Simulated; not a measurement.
Consider BP in the zinc blende structure (space group F-43m, No. 216; a = 4.548 Å). Axes: x, y, z lie along the cube axes.

Structures relaxed with PBE (PAW, no SOC).

Base:

Simulated powder pattern, Cu Kα1, λ = 1.54056 Å (kinematic, ideal powder, no thermal factors, no anomalous dispersion; the 10 strongest lines at most, above 2 %, up to 2θ = 90°):

```json
[
 {"2θ (°)": "34.11", "I/Imax (%)": "100", "hkl": "(111)"},
 {"2θ (°)": "39.60", "I/Imax (%)": "25", "hkl": "(200)"},
 {"2θ (°)": "57.24", "I/Imax (%)": "43", "hkl": "(220)"},
 {"2θ (°)": "68.34", "I/Imax (%)": "35", "hkl": "(311)"},
 {"2θ (°)": "71.84", "I/Imax (%)": "5.8", "hkl": "(222)"},
 {"2θ (°)": "85.28", "I/Imax (%)": "7.1", "hkl": "(400)"}
]
```

One thing is altered: compressive biaxial strain of 2.50 % in the plane normal to [111], as in epitaxy on a mismatched substrate; the out-of-plane cell vector and the atoms relax.

After the change:

Simulated powder pattern, Cu Kα1, λ = 1.54056 Å (kinematic, ideal powder, no thermal factors, no anomalous dispersion; the 10 strongest lines at most, above 2 %, up to 2θ = 90°):

| 2θ (°) | I/Imax (%) | hkl |
|---|---|---|
| 33.94 | 35 | (1 -1 1) |
| 34.90 | 100 | (111) |
| 40.24 | 34 | (200) |
| 57.57 | 30 | (202) |
| 58.85 | 28 | (220) |
| 68.54 | 13 | (3 -1 1) |
| 69.70 | 23 | (311) |
| 70.28 | 11 | (131) |
| 73.70 | 5.8 | (222) |
| 86.93 | 9.7 | (400) |

The indices refer to the base's conventional cell; one index is shown for lines that coincide. The space group is now R3m (No. 160).

Whether these cells are dynamically stable was not tested.
